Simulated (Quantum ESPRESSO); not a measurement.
# Habitual settings against a tight run: SiOs (P2_13, 8 atoms in the cell)

Self-consistent single point.

```
SiOs
1.0
    4.84892     0.00000     0.00000
    0.00000     4.84892     0.00000
    0.00000     0.00000     4.84892
Si Os
4 4
Cartesian
  0.79891   1.62555   3.22337
  1.62555   3.22337   0.79891
  3.22337   0.79891   1.62555
  4.05001   4.05001   4.05001
  4.25333   3.02005   1.82887
  3.02005   1.82887   4.25333
  1.82887   4.25333   3.02005
  0.59559   0.59559   0.59559
```

Computed with LDA (PZ), GBRV 1.5 ultrasoft (LDA) pseudopotentials (plane waves; Quantum ESPRESSO).

Base settings: ecutwfc = 40 Ry; ecutrho = 320 Ry; occupations = fixed; potentials = {Si: si_lda_v1.uspp.F.UPF, Os: os_lda_v1.2.uspp.F.UPF}; K_POINTS = automatic 6 6 6 0 0 0; nbnd = 44; conv_thr = 1e-10 Ry.

Tight run (finer mesh or higher cutoff; not a proven limit): ecutwfc: 40 Ry → 56 Ry; ecutrho: 320 Ry → 448 Ry; conv_thr: 1e-10 Ry → 7.3e-11 Ry; K_POINTS: automatic 6 6 6 0 0 0 → automatic 9 9 9 0 0 0. It gave top of the valence band (on the code's own zero) 17.80 eV; gap on the k-point mesh 0.48 eV; pressure -19.16 GPa; largest force (vector length) 0.515 eV/Å.

Quick runs, as changes from the base:
- A: the base itself
- B: ecutwfc: 40 Ry → 24 Ry; ecutrho: 320 Ry → 192 Ry; occupations: fixed → smearing; nbnd: 44 → default; K_POINTS: automatic 6 6 6 0 0 0 → automatic 1 1 1 0 0 0; smearing: default → gaussian; degauss: default → 0.036749 Ry
- C: ecutwfc: 40 Ry → 24 Ry; ecutrho: 320 Ry → 192 Ry; occupations: fixed → smearing; nbnd: 44 → default; K_POINTS: automatic 6 6 6 0 0 0 → automatic 3 3 3 0 0 0; smearing: default → marzari-vanderbilt; degauss: default → 0.0147 Ry
- D: ecutwfc: 40 Ry → 32 Ry; ecutrho: 320 Ry → 256 Ry; occupations: fixed → smearing; nbnd: 44 → default; K_POINTS: automatic 6 6 6 0 0 0 → automatic 6 6 6 1 1 1; smearing: default → marzari-vanderbilt; degauss: default → 0.019992 Ry
- E: ecutwfc: 40 Ry → 24 Ry; ecutrho: 320 Ry → 192 Ry
- F: ecutwfc: 40 Ry → 20 Ry; ecutrho: 320 Ry → 160 Ry; occupations: fixed → smearing; nbnd: 44 → default; conv_thr: 1e-10 Ry → 7.3e-06 Ry; K_POINTS: automatic 6 6 6 0 0 0 → automatic 2 2 2 0 0 0; smearing: default → marzari-vanderbilt; degauss: default → 0.0099958 Ry

Energies are extrapolated to zero smearing width, which holds to low order in the width alone (under cold and Methfessel-Paxton smearing the free energy itself is taken).

Dashes: gap of B, left out as unsure on this mesh or at this smearing; gap of C, D, no gap found; pressure of F, not trusted under this conv_thr with d or f elements; time of F, under 30 s.

Gaps are read on each run's own mesh, which may miss the band edges.

The count of work is k-points × plane waves × bands × iterations; it is no time. Core times come from one kind of shared machine and are given to one figure; runs under 30 s give none.

The starting cell comes from a database of computed structures (which also holds hypothetical and non-ambient phases and stackings), without a prior relaxation at this level. Its lattice was rescaled by a random factor within 2.5 % of one. Spin-orbit coupling is off. In the base run, with a pressure of about -19 GPa the cell is away from its equilibrium volume at this level.

```tsv
run	energy less tight (meV/atom)	pressure less tight (GPa)	largest miss in a force vector (eV/Å)	gap on the mesh less tight (eV)	count of work / tight	core time / tight (rough)
A	6.6	0.02	0.000	0.003	0.30	0.4
B	1457.8	-53.53	0.555	–	0.0057	0.06
C	1025.0	-63.87	0.014	–	0.023	0.07
D	47.2	-4.66	0.008	–	0.096	0.2
E	1033.6	-64.33	0.028	0.047	0.14	0.2
F	3814.2	–	0.180	0.081	0.012	–
```

Among the runs at the tight run's level, the energy misses run from 6.6 to 3814.2 meV/atom.
